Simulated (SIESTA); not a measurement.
Sensitivity of a calculation on VO₂F (P2_1/c, 16 atoms in the cell) to its settings

```xyz
16
Lattice="7.1010 0.0000 0.0000 0.0000 5.3230 0.0000 -0.9119 0.0000 5.6721" Properties=species:S:1:pos:R:3 pbc="T T T"
V      1.6068     3.2156     4.2757
V      4.5823     2.1074     1.3964
V      4.1263     0.5541     4.2325
V      2.0627     4.7689     1.4396
O      5.5205     0.7290     0.1573
O      0.6686     4.5940     5.5148
O      1.1245     3.3905     2.6787
O      5.0645     1.9325     2.9934
O      2.8603     4.6802     4.2112
O      3.3288     0.6428     1.4609
O      2.8728     2.0187     4.2970
O      3.3163     3.3043     1.3752
F      0.8016     0.4811     2.1510
F      5.3875     4.8419     3.5211
F      5.8435     3.1426     0.6850
F      0.3456     2.1804     4.9871
```

Base run A: SIESTA with GGA PBEsol, numerical atomic orbitals DZP, PseudoDojo PBEsol standard norm-conserving potentials (rewritten from UPF to PSML), self-consistent single point.

Its settings: XC.functional = GGA; XC.authors = PBEsol; potentials = PseudoDojo PBEsol standard; PAO.BasisSize = DZP; PAO.EnergyShift = 0.01 Ry; MeshCutoff = 400 Ry; kgrid.MonkhorstPack = 3 3 3; OccupationFunction = FD; ElectronicTemperature = 10 K; MaxSCFIterations = 150; SCF.Mixer.Method = Broyden; SCF.Mixer.Weight = 0.2; SCF.Mixer.History = 6; SCF.DM.Tolerance = 1.0E-05.

The starting cell comes from a database of computed structures (which also holds hypothetical and non-ambient phases and stackings), without a prior relaxation at this level. Values carry the incompleteness of an atom-centred basis. In the base run, with a pressure of about -11 GPa the cell is away from its equilibrium volume at this level. In the base run, forces exceed 1 eV/Å.

ΔF is the free energy per atom less that of run A. A dash stands where there is no value to compare (another energy zero or no entropy term, no result, no spin, no clean gap, or a mesh too coarse for one). Absolute energies have different zeros for different potentials, functionals, Hubbard and dispersion terms and are not compared across them.

Run A gave: pressure (GPa) -10.69; largest force (eV/Å) 1.255; gap on the mesh (eV) 1.473; k-points 14.

Runs:
- B: DFTU.ProjectorGenerationMethod: default → 2; DFTU.CutoffNorm: default → 0.9; DFTU.FirstIteration: default → true; DFTU.proj: default → [V 1, n=3 2, 3.00 0.00, 0.00 0.00] [GGA PBEsol+U]
- C: OccupationFunction: FD → MP; ElectronicTemperature: 10 K → 300 meV; OccupationMPOrder: default → 1
- D: XC.authors: PBEsol → BLYP; pseudopotentials: PseudoDojo PBEsol standard → PseudoDojo PBE standard [GGA BLYP]
- E: opposed starting moments; ElectronicTemperature: 10 K → 20 meV; Spin: default → polarized
- F: kgrid.MonkhorstPack: 3 3 3 → 3 3 3 shifted by 0.5 0.5 0.5
- G: MaxSCFIterations: 150 → 300; SCF.Mixer.History: 6 → 10
- H: SCF.DM.Tolerance: 1.0E-05 → 1.0E-04

Problem. What does run C change against A?

Solution. The free energy rises by 1.1 meV/atom, the pressure moves little (-10.69 to -10.73 GPa), the largest force goes from 1.255 to 1.272 eV/Å and the gap on the mesh goes from 1.473 to 1.484 eV.

Problem. What does run D change against A?

Solution. The pressure goes from -10.69 to -2.21 GPa, the largest force goes from 1.255 to 0.865 eV/Å and the gap on the mesh goes from 1.473 to 1.489 eV.

| run | ΔF (meV/atom) | pressure (GPa) | largest force (eV/Å) | gap on the mesh (eV) | k-points |
|---|---|---|---|---|---|
| A | 0.00 | -10.69 | 1.255 | 1.473 | 14 |
| B | – | -8.86 | 0.915 | 1.580 | 14 |
| C | 1.13 | -10.73 | 1.272 | 1.484 | 14 |
| D | – | -2.21 | 0.865 | 1.489 | 14 |
| E | 0.00 | -10.69 | 1.255 | 1.473 | 14 |
| F | -0.98 | -10.71 | 1.260 | 1.868 | 18 |
| G | 0.00 | -10.69 | 1.255 | 1.473 | 14 |
| H | 0.00 | -10.69 | 1.255 | 1.473 | 14 |

Left out of this page: 1 run of the series held back from this collection.
